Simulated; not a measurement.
Start of a relaxation of fcc Pd (1 1 1) on zinc-blende CdTe (1 1 1) (film strained to the substrate, started from cuts of the bulks and a machine-learned relaxation; slabs Cd4Te4 and Pd12, which can lie off the formulas), prepared with a machine-learned potential:

```
CELL_PARAMETERS angstrom
      4.68105     0.00000     0.00124
     -2.34052     4.05391    -0.02563
      0.39700     1.18724    26.04862
ATOMIC_POSITIONS crystal
  Cd 0.03035 0.88087 0.15210
  Cd 0.32535 0.49780 0.29998
  Cd 0.62287 0.11658 0.44883
  Cd 0.99282 0.81871 0.59675
  Te 0.04999 0.82829 0.03872
  Te 0.35564 0.53637 0.18909
  Te 0.65041 0.15446 0.33847
  Te 0.94924 0.77511 0.48659
  Pd 0.06565 0.17432 0.68242
  Pd 0.72727 0.49873 0.68643
  Pd 0.40133 0.83788 0.67957
  Pd 0.04976 0.48692 0.77396
  Pd 0.71346 0.82049 0.77365
  Pd 0.37795 0.14907 0.77416
  Pd 0.02841 0.79764 0.86568
  Pd 0.69679 0.13577 0.86476
  Pd 0.36716 0.46814 0.86501
  Pd 0.01327 0.12249 0.95393
  Pd 0.67438 0.44566 0.96440
  Pd 0.35048 0.78456 0.95562
```

Level of theory: PBE (plane waves to 420 eV, PAW). Scalar-relativistic, without spin–orbit coupling; the runs are not spin-polarised. Its k-point mesh 8×8×1, Fermi–Dirac width 0.05 eV.

Held fixed: cell quantities a, b, gamma; free forces relaxed under 0.04 eV/Å.

Q: What does it relax into, and how much energy is released?

A: The energy falls by 0.173 eV, and the end has space group P1.

```
CELL_PARAMETERS angstrom
      4.68099     0.00021    -0.02222
     -2.34022     4.05272     0.10784
      0.26676     1.96268    24.99072
ATOMIC_POSITIONS crystal
  Cd 0.21000 0.15872 0.13075
  Cd 0.48192 0.71092 0.28900
  Cd 0.76258 0.28197 0.44225
  Cd 0.04384 0.85990 0.59401
  Te 0.90423 0.58610 0.05073
  Te 0.52603 0.79499 0.17487
  Te 0.80193 0.35382 0.32835
  Te 0.08230 0.92436 0.48167
  Pd 0.01770 0.14818 0.68227
  Pd 0.67994 0.47310 0.68312
  Pd 0.35505 0.81087 0.68254
  Pd 0.98492 0.41731 0.77764
  Pd 0.65124 0.75071 0.77779
  Pd 0.31755 0.08380 0.77761
  Pd 0.95292 0.69235 0.87161
  Pd 0.61953 0.02573 0.87230
  Pd 0.28600 0.35813 0.87252
  Pd 0.92140 0.97031 0.96708
  Pd 0.58398 0.29558 0.96742
  Pd 0.25950 0.63301 0.96659
```
